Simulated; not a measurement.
Structures of equal composition on the (100) surface of rock-salt TiN: a layer of Mo, one atom over each N; a layer of Mo, one atom over each Ti. The slabs share one bottom face, and each structure is named by its start. These are constructed structures in small cells; real faces may alloy, dewet or reconstruct in larger ones, and not all known structures of the face are among them. Slabs of about 13 Å with all that they carry, Fermi-Dirac smearing of 0.1 eV. Bottom of the slabs: a bare face, its two planes held. Relaxed from the named starts with such symmetry as they have, on meshes of like density; energies extrapolated to zero smearing; no spin-orbit coupling, no U. Spin-polarised runs, if any, are marked in brackets, and their order is one that fits the cell; the others ran without spin.

Host crystal: rock-salt TiN, a metal or without a clear band gap (PBE).

Method: PBE (plane waves to 420 eV, PAW).

Problem. Order them by energy per 1x1 cell (lowest first) at the level PBE.

Solution. a layer of Mo, one atom over each N (0.000 eV), a layer of Mo, one atom over each Ti (2.018 eV)
